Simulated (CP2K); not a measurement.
# Parameter sweep on MoWSe4 (P3m1, 12 atoms in the cell)

```
MoWSe4
1.0
    3.27868     0.00000     0.00000
   -1.63934     2.83942     0.00000
    0.00000     0.00000    37.34603
Mo W Se
2 2 8
Direct
  0.00000   0.00000   0.09392
  0.33333   0.66667   0.28180
  0.00000   0.00000   0.46966
  0.33333   0.66667   0.65754
  0.00000   0.00000   0.32610
  0.00000   0.00000   0.70204
  0.33333   0.66667   0.04964
  0.33333   0.66667   0.42516
  0.33333   0.66667   0.13821
  0.33333   0.66667   0.51415
  0.00000   0.00000   0.23751
  0.00000   0.00000   0.61303
```

Base run A: PBEsol, GPW, DZVP-MOLOPT-SR-GTH basis, GTH-PBE potentials (GTH_POTENTIALS) (CP2K), self-consistent single point.

Its settings: CUTOFF = 500 Ry; REL_CUTOFF = 60 Ry; SMEAR/METHOD = GAUSSIAN; SIGMA = 0.02 eV; KPOINTS/SCHEME = MONKHORST-PACK 6 6 1; GAMMA_CENTERED = T; XC_FUNCTIONAL = PBE:PBESOL; Mo/BASIS_SET = DZVP-MOLOPT-SR-GTH-q14; Mo/POTENTIAL = GTH-PBE-q14; W/BASIS_SET = DZVP-MOLOPT-SR-GTH-q14; W/POTENTIAL = GTH-PBE-q14; Se/BASIS_SET = DZVP-MOLOPT-SR-GTH-q6; Se/POTENTIAL = GTH-PBE-q6; METHOD = GPW; EPS_DEFAULT = 1e-11; NGRIDS = 5; SCF_GUESS = ATOMIC; EPS_SCF = 1e-06; MAX_SCF = 100; ADDED_MOS = 17.

The starting cell comes from a database of computed structures (which also holds hypothetical and non-ambient phases and stackings), without a prior relaxation at this level. Its lattice was rescaled by a random factor within 2.5 % of one. The cell holds a slab of four layers (two of MoSe2, two of WSe2) with vacuum along c, so the pressures are averaged over a volume that includes empty space and aren't those of a bulk crystal. Spin-orbit coupling is off. Values carry the incompleteness of an atom-centred basis. In runs A, D, E and F the potentials were made for another functional (PBE) than the one used; in B and C they match it.

Total energies depend on the potentials, the functional and any Hubbard or dispersion term, so they are compared only between runs that share all of them.

Runs:
- B: XC_FUNCTIONAL: PBE:PBESOL → PADE; Mo/POTENTIAL: GTH-PBE-q14 → GTH-PADE-q14; W/POTENTIAL: GTH-PBE-q14 → GTH-PADE-q14; Se/POTENTIAL: GTH-PBE-q6 → GTH-PADE-q6 [LDA (Pade form)]
- C: XC_FUNCTIONAL: PBE:PBESOL → BLYP; Mo/POTENTIAL: GTH-PBE-q14 → GTH-BLYP-q14; W/POTENTIAL: GTH-PBE-q14 → GTH-BLYP-q14; Se/POTENTIAL: GTH-PBE-q6 → GTH-BLYP-q6 [BLYP]
- D: XC_FUNCTIONAL: PBE:PBESOL → GGA_X_WC + GGA_C_PBE [Wu-Cohen GGA]
- E: XC_FUNCTIONAL: PBE:PBESOL → GGA_X_RPW86 + PW92; NON_LOCAL/TYPE: default → LMKLL; NON_LOCAL/CUTOFF: default → 100 Ry [vdW-DF2]
- F: XC_FUNCTIONAL: PBE:PBESOL → GGA_X_LV_RPW86 + PW92; NON_LOCAL/TYPE: default → DRSLL; NON_LOCAL/CUTOFF: default → 100 Ry [vdW-DF-cx]

| run | pressure (GPa) | largest force (eV/Å) | gap on the mesh (eV) |
|---|---|---|---|
| A | 1.60 | 0.470 | 1.247 |
| B | -2.31 | 0.240 | ? |
| C | 8.54 | 1.229 | 1.208 |
| D | 2.01 | 0.512 | 1.248 |
| E | 9.67 | 1.456 | 1.237 |
| F | 2.45 | 0.695 | ? |

**Question.** Some entries are withheld; supply them.

**Answer.** 
- B, gap on the mesh (eV): 1.180
- F, gap on the mesh (eV): 1.270

Left out of this page: 3 runs of the series held back from this collection.
